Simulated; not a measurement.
**AlN, response to strain**

Base system: AlN in the zinc blende structure (space group F-43m, No. 216; a = 4.3777 Å). Axes: x, y, z lie along the cube axes.

Strains are applied to the cell and any free atomic positions relax.

Computed with PBEsol, no SOC.

Notes on the quantities. energy relative to the base: free energy F.

```json
[
 {"change": "base", "band gap": "3.19 eV", "energy relative to the base": "0 meV/atom", "smallest direct gap": "4.06 eV"},
 {"change": "tensor shear ε_xy = +0.86 %", "band gap": "3.11 eV", "energy relative to the base": "…", "smallest direct gap": "3.98 eV"},
 {"change": "tensor shear ε_xy = +0.57 %", "band gap": "3.14 eV", "energy relative to the base": "+0.8 meV/atom", "smallest direct gap": "4.01 eV"},
 {"change": "tensor shear ε_xy = +1.71 %", "band gap": "3.01 eV", "energy relative to the base": "+6.9 meV/atom", "smallest direct gap": "…"},
 {"change": "tensor shear ε_xy = +0.29 %", "band gap": "3.17 eV", "energy relative to the base": "+0.2 meV/atom", "smallest direct gap": "4.03 eV"},
 {"change": "tensor shear ε_xy = +1.43 %", "band gap": "3.04 eV", "energy relative to the base": "+4.8 meV/atom", "smallest direct gap": "3.91 eV"},
 {"change": "tensor shear ε_xy = +1.14 %", "band gap": "3.08 eV", "energy relative to the base": "…", "smallest direct gap": "3.95 eV"},
 {"change": "tensor shear ε_xy = +2.00 %", "band gap": "2.97 eV", "energy relative to the base": "+9.4 meV/atom", "smallest direct gap": "3.85 eV"}
]
```

Task: What belongs in the blanks?

Result: 
- tensor shear ε_xy = +0.86 %, energy relative to the base: +1.7 meV/atom
- tensor shear ε_xy = +1.71 %, smallest direct gap: 3.88 eV
- tensor shear ε_xy = +1.14 %, energy relative to the base: +3.0 meV/atom

No phonon test of stability was made. This is not the structure that AlN has at room temperature and ambient pressure.
